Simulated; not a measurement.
**A computed series for GaSb: element substitutions**

Consider GaSb in the zinc blende structure (space group F-43m, No. 216; a = 6.111 Å).

Each row replaces one element on all its sites; cell and atoms are relaxed.

Levels (PAW): PBEsol (420 eV, no spin-orbit coupling); r2SCAN (500 eV, spin-orbit coupling left out).

Pressures by level, all at the geometries relaxed with PBEsol:

```csv
case,PBEsol,r2SCAN
base,0.0 GPa,0.6 GPa
Sb → Ge,0.0 GPa,0.4 GPa
Ga → As,0.0 GPa,1.2 GPa
```

Single points use the geometry relaxed with PBEsol. Their cutoffs differ, which shifts pressures a little. Whether these cells are dynamically stable was not tested. As relaxed here, SbAs is a hypothetical phase, not in the database extracts checked. For GaGe in this form, whether it has been made was not checked. All final runs are without spin polarisation. An odd electron count without spin: GaGe.
